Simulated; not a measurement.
Starting geometry of a relaxation of a model of amorphous Si$_{24}$O$_{48}$W, as a machine-learned potential (CHGNet) left it. It is a model cell: composition and starting density were chosen by hand, and all elements were melted together. Formal charges leave 6 electrons over.

```xyz
73
Lattice="10.3359 0.0000 0.0000 0.0000 10.3359 0.0000 0.0000 0.0000 10.3359" Properties=species:S:1:pos:R:3 pbc="T T T"
Si     8.4835     3.2353     6.6085
Si     3.6323     2.2600     9.0995
Si     8.2239     3.3575     1.2743
Si     6.9682     9.8824     7.9027
Si     0.4538     2.1367     2.7683
Si     9.7066     0.4547     6.6088
Si     9.1164     7.5359     7.8019
Si     4.1194     7.2393     3.7473
Si    10.0341     9.6779     3.8668
Si     9.5666     5.7266     9.9896
Si     6.9741     8.9520     0.3237
Si     8.8424     8.1153     1.4608
Si     7.1207     3.9687     4.1365
Si     1.8069     3.3098     5.2783
Si     2.5081     0.6263     6.6786
Si     8.9699     5.9132     5.4153
Si     2.5717     7.2402     7.8123
Si     1.3031     7.3156     4.8436
Si     1.7212     4.4982     8.2522
Si     6.6133     2.5274     8.9726
Si     4.5739     8.7273     6.3847
Si     4.2828     4.2961     3.6238
Si     3.4124     2.0089     1.8006
Si     4.3853     9.6350     1.7546
O      8.7740     4.7543     0.6484
O      7.2992     7.5579     1.2037
O      6.5577     0.9583     8.5501
O      0.5677     2.9669     4.2088
O      8.4469     7.1837     6.3183
O      3.7314     1.6584     0.2545
O      0.8836     8.8559     4.5841
O      2.4878     7.0574     3.7692
O      2.3689     3.2715     9.0696
O      0.0323     6.2972     4.6449
O      1.8290     2.3454     1.9464
O      1.5233     7.9663     8.8105
O      7.8229     2.8952     5.1530
O      8.5765     9.9820     7.5216
O      3.4307     9.8232     5.9611
O      0.4554     5.0064     9.2019
O      1.8549     7.1825     6.3521
O      8.5711     9.4789     0.5393
O      0.3074     0.5154     2.9410
O      4.0203     7.9926     7.7432
O      2.9136     4.2248     4.5102
O      7.2697     3.6145     2.5587
O      5.5537     3.8791     4.5537
O      3.2861     1.0518     8.0529
O      2.4757     1.8733     5.6425
O      7.3321     2.6271     0.1085
O      8.5747     6.4044     8.8934
O      3.2474     9.1894     0.7123
O      9.5502     2.0445     6.9186
O      5.0600     3.0332     8.8664
O      2.8234     5.6980     8.2670
O      3.9271     0.6567     2.5745
O      9.9494     7.0409     0.7411
O      4.6275     5.8201     3.1519
O      9.2213     0.0669     5.0865
O      5.8189     9.8755     0.9702
O      9.5317     2.5611     1.8302
O      6.0208     9.4510     6.6540
O      7.4546     3.3620     7.8599
O      9.2221     8.5570     2.9720
O      4.2075     3.3271     2.3201
O      7.8208     5.4511     4.3521
O      1.4095     4.0530     6.6970
O      4.6310     8.4478     2.8221
O      0.9447     0.1224     6.9435
O      6.7708     8.7356     9.0548
O      9.2097     4.6835     6.4645
O      4.7125     7.5787     5.2367
W      1.4954     8.3935     0.4014
```

Method: PBE, scalar-relativistic without spin-orbit coupling (plane waves to 420 eV, PAW). Sampling: the zone centre alone; Fermi-Dirac width 0.02 eV; no spin polarisation. The cell is held.

Bonds are counted up to Si-Si 2.60 Å, Si-O 1.90 Å, Si-W 2.74 Å, O-O 1.58 Å, O-W 2.51 Å, W-W 3.04 Å. Two cations that share two anions don't count as bonded, nor two that share one unless they lie closer than Si-Si 2.38 Å, Si-W 2.66 Å, W-W 2.95 Å.

What does the relaxation do?

The energy falls by 44 meV/atom in 17 steps, and the largest force component goes from 2.60 to 0.020 eV/Å. Self-consistency was reached. Stress components of up to 3.3 GPa stay. Mean coordination at one set of cut-offs (metal atoms count anions alone where O, N, F or Cl are present): Si 3.92 to 3.92, O 2.02 to 2.00, W 3.00 to 3.00. A later run seeded with moments kept them and lay lower, so this end isn't the lowest state found.

How do the atoms move (Å, apart from the cell's own change and a common shift)?


```tsv
atom	dx	dy	dz
O57	0.68	-0.51	-0.44
O42	-0.46	0.65	0.15
Si12	0.23	0.76	-0.09
O52	-0.69	0.02	0.39
O60	-0.45	-0.50	-0.22
O40	-0.22	-0.52	-0.25
O64	-0.21	0.54	0.05
O26	0.47	0.24	-0.15
W73	-0.35	-0.22	0.04
O36	0.23	0.28	0.19
O32	-0.03	-0.20	0.28
O41	-0.25	0.14	0.18
Si24	-0.31	-0.13	0.01
O59	0.21	0.25	0.06
O55	-0.30	0.05	0.12
O68	-0.30	-0.05	0.06
Si10	0.06	-0.27	-0.12
O43	0.29	0.07	0.06
O51	-0.01	-0.24	-0.03
O45	0.09	-0.17	-0.12
O53	0.14	0.11	0.13
Si9	0.09	0.19	0.05
O48	0.16	-0.01	-0.13
O65	0.15	-0.03	-0.13
Si7	-0.08	-0.03	0.18
O67	0.12	0.03	-0.15
O33	0.08	-0.05	-0.17
O46	0.13	-0.11	0.08
O35	0.10	0.12	-0.08
O38	-0.03	0.16	-0.05
Si6	0.07	0.11	0.11
Si19	-0.07	-0.11	-0.10
O49	-0.08	-0.11	-0.08
Si8	-0.07	-0.09	0.10
O69	0.04	0.01	0.15
Si18	-0.10	0.02	0.12
O61	0.08	-0.11	-0.08
O34	-0.12	0.09	0.03
Si22	0.08	-0.07	-0.09
Si5	0.11	0.05	-0.07
O28	0.03	0.09	-0.10
O44	-0.01	-0.13	-0.02
Si17	-0.08	0.06	0.09
O29	-0.05	0.00	0.12
Si23	0.07	0.01	-0.11
Si2	0.08	-0.02	-0.10
Si14	0.04	-0.06	-0.10
O30	0.02	-0.06	-0.11
O39	-0.04	-0.12	0.00
Si1	0.09	0.04	0.07
O37	0.04	-0.02	0.11
Si16	-0.08	0.05	0.06
O47	0.04	-0.09	-0.06
O70	0.11	0.02	-0.03
O25	0.07	-0.05	0.07
O56	0.02	-0.01	-0.11
Si13	0.07	-0.06	0.05
O66	-0.06	-0.02	0.07
Si11	-0.06	0.07	0.00
Si3	0.06	-0.06	0.02
O72	0.08	-0.04	0.01
O63	0.07	0.01	0.05
O27	-0.07	0.02	0.03
O31	0.01	0.00	-0.08
O54	0.04	0.06	-0.01
Si21	0.01	-0.06	0.02
O71	0.05	0.03	-0.01
Si4	0.01	0.06	-0.01
Si15	0.02	-0.05	-0.02
O62	-0.04	0.01	0.04
O50	-0.01	0.02	0.03
Si20	0.03	0.02	0.02
O58	-0.02	-0.03	0.00
```
